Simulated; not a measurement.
The parent structure is ZrSe2 in the CdI2 type structure (space group P-3m1, No. 164; a = 3.660 Å, c = 5.841 Å; layered, stacked along the Cartesian z axis; relaxed with 0.1 eV smearing). Axes: x lies along a and z along c of the hexagonal cell.

Method: PBEsol-D3(BJ), no spin-orbit coupling, earlier PAW set.

For the base:

- Shortest interatomic distance: 2.656 Å

One thing is altered: tensile biaxial strain of 2.27 % in the plane normal to [001], as in epitaxy on a mismatched substrate; the out-of-plane cell vector and the atoms relax.

Q: How does this affect the ratio −ε⊥/ε∥, in-plane stress and shortest interatomic distance?

A: The ratio −ε⊥/ε∥ amounts to 0.41; the mean in-plane stress (compression positive) comes out as -2.8 GPa; the shortest interatomic distance grows by 0.0148 Å, from 2.656 Å to 2.670 Å.

Whether these cells are dynamically stable was not tested. All final runs are without spin polarisation.
